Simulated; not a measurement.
Start of a relaxation of (Ga,In)(As,Sb) alloy cell Ga8In8As9Sb7 (zinc blende start), prepared with a machine-learned potential:

```yaml
crystal:
  lattice:
    - [-6.17545, 6.17636, 6.17644]
    - [6.17461, -6.17310, 6.17234]
    - [6.17248, 6.17013, -6.17318]
  atoms:
    - { symbol: Ga, position: [0.00900, 0.24714, 0.75447] }
    - { symbol: In, position: [0.00095, 0.50218, 0.51621] }
    - { symbol: Ga, position: [0.99373, 0.75295, 0.23197] }
    - { symbol: Ga, position: [0.23445, 0.98798, 0.74802] }
    - { symbol: Ga, position: [0.01099, 0.99027, 0.99137] }
    - { symbol: In, position: [0.23252, 0.24137, 0.48375] }
    - { symbol: In, position: [0.24331, 0.48380, 0.22591] }
    - { symbol: In, position: [0.48450, 0.75515, 0.75547] }
    - { symbol: Ga, position: [0.24354, 0.75066, 0.00271] }
    - { symbol: Ga, position: [0.50111, 0.00882, 0.49186] }
    - { symbol: In, position: [0.50021, 0.24325, 0.26161] }
    - { symbol: Ga, position: [0.77491, 0.51411, 0.75919] }
    - { symbol: In, position: [0.49576, 0.51315, 0.01591] }
    - { symbol: In, position: [0.77637, 0.75938, 0.50979] }
    - { symbol: In, position: [0.74577, 0.00082, 0.26352] }
    - { symbol: Ga, position: [0.74989, 0.24966, 0.99203] }
    - { symbol: As, position: [0.23237, 0.50332, 0.98007] }
    - { symbol: As, position: [0.23995, 0.75990, 0.76913] }
    - { symbol: Sb, position: [0.24342, 0.98451, 0.49685] }
    - { symbol: Sb, position: [0.49169, 0.23621, 0.99064] }
    - { symbol: As, position: [0.23716, 0.23226, 0.23200] }
    - { symbol: Sb, position: [0.51463, 0.49739, 0.74962] }
    - { symbol: Sb, position: [0.50470, 0.75900, 0.49379] }
    - { symbol: Sb, position: [0.77318, 0.01000, 0.00911] }
    - { symbol: As, position: [0.48141, 0.98079, 0.23993] }
    - { symbol: Sb, position: [0.75846, 0.25321, 0.74375] }
    - { symbol: As, position: [0.74987, 0.50156, 0.51122] }
    - { symbol: As, position: [0.00753, 0.75476, 0.99973] }
    - { symbol: As, position: [0.76455, 0.75405, 0.25282] }
    - { symbol: As, position: [0.01390, 0.01465, 0.76405] }
    - { symbol: As, position: [0.99770, 0.25009, 0.51586] }
    - { symbol: Sb, position: [0.99247, 0.50763, 0.24762] }
```

The numbers are results of PBE (plane waves to 420 eV, PAW), not measurements. Spin–orbit coupling is left out. Its k-point mesh 3×3×3, Fermi–Dirac width 0.01 eV.

Held fixed: nothing of the cell; free forces relaxed under 0.03 eV/Å.

Question: What does it relax into, and how much energy is released?

Answer: The energy falls by 0.178 eV, and the end has space group P1.

```yaml
crystal:
  lattice:
    - [-6.17126, 6.17261, 6.18946]
    - [6.15082, -6.15886, 6.15526]
    - [6.17231, 6.15991, -6.17570]
  atoms:
    - { symbol: Ga, position: [0.01365, 0.25216, 0.75526] }
    - { symbol: In, position: [0.99875, 0.50075, 0.51517] }
    - { symbol: Ga, position: [0.98966, 0.74971, 0.23068] }
    - { symbol: Ga, position: [0.23900, 0.98915, 0.75234] }
    - { symbol: Ga, position: [0.01293, 0.99726, 0.99502] }
    - { symbol: In, position: [0.23649, 0.24292, 0.48773] }
    - { symbol: In, position: [0.23965, 0.48582, 0.22726] }
    - { symbol: In, position: [0.48865, 0.76082, 0.75437] }
    - { symbol: Ga, position: [0.24179, 0.74953, 0.00252] }
    - { symbol: Ga, position: [0.49544, 0.99896, 0.48746] }
    - { symbol: In, position: [0.49890, 0.24362, 0.26213] }
    - { symbol: Ga, position: [0.77057, 0.51625, 0.75798] }
    - { symbol: In, position: [0.50087, 0.50916, 0.00745] }
    - { symbol: In, position: [0.77274, 0.75835, 0.51035] }
    - { symbol: In, position: [0.74885, 0.00075, 0.26343] }
    - { symbol: Ga, position: [0.74821, 0.24828, 0.98957] }
    - { symbol: As, position: [0.24057, 0.50329, 0.98433] }
    - { symbol: As, position: [0.24205, 0.75940, 0.76846] }
    - { symbol: Sb, position: [0.24176, 0.98234, 0.49583] }
    - { symbol: Sb, position: [0.49759, 0.23764, 0.99434] }
    - { symbol: As, position: [0.23776, 0.23530, 0.23473] }
    - { symbol: Sb, position: [0.51195, 0.50357, 0.74653] }
    - { symbol: Sb, position: [0.50097, 0.75449, 0.49269] }
    - { symbol: Sb, position: [0.76964, 0.01303, 0.00800] }
    - { symbol: As, position: [0.48405, 0.98197, 0.24564] }
    - { symbol: Sb, position: [0.75509, 0.25138, 0.74208] }
    - { symbol: As, position: [0.75086, 0.50128, 0.51428] }
    - { symbol: As, position: [0.00412, 0.75521, 0.99830] }
    - { symbol: As, position: [0.76367, 0.75235, 0.25360] }
    - { symbol: As, position: [0.01839, 0.01465, 0.76507] }
    - { symbol: As, position: [0.99983, 0.24967, 0.51598] }
    - { symbol: Sb, position: [0.98557, 0.50093, 0.24144] }
```
